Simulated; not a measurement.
```xyz
16
Lattice="3.2893 0.0000 0.0000 0.0000 3.2893 0.0000 0.0000 0.0000 19.0916" Properties=species:S:1:pos:R:3 pbc="T T T"
Hf     0.0000     0.0000     0.0000
C      1.6447     1.6447     0.0000
Na     1.6447     1.6447     2.4622
F      0.0000     0.0000     2.3753
Na     0.0000     0.0000     4.8147
F      1.6447     1.6447     4.8052
Na     1.6447     1.6447     7.1835
F      0.0000     0.0000     7.1712
Na     0.0000     0.0000     9.5458
F      1.6447     1.6447     9.5458
Na     1.6447     1.6447    11.9081
F      0.0000     0.0000    11.9204
Na     0.0000     0.0000    14.2769
F      1.6447     1.6447    14.2864
Na     1.6447     1.6447    16.6294
F      0.0000     0.0000    16.7163
```

The numbers are results of PBE (plane waves to 420 eV, PAW), not measurements. Spin–orbit coupling is left out. Its k-point mesh 11×11×2, Fermi–Dirac width 0.05 eV.

Problem. This cell holds two materials in layers. Name them, and give the strain, in plane and along the normal, of the thicker material's bulk when it is held on this in-plane lattice and free to relax along the normal.

Solution. A (001) superlattice of 1 layers of HfC and 7 of NaF (both in the rock salt type), in-plane lattice that of HfC; the cell holds Hf1C1Na7F7.
```
Property                                                                               Result
----------------------------------------------------------------------  ---------------------
strain of bulk NaF held on this lattice, in plane and along the normal  -1.04 %, then +0.57 %
```
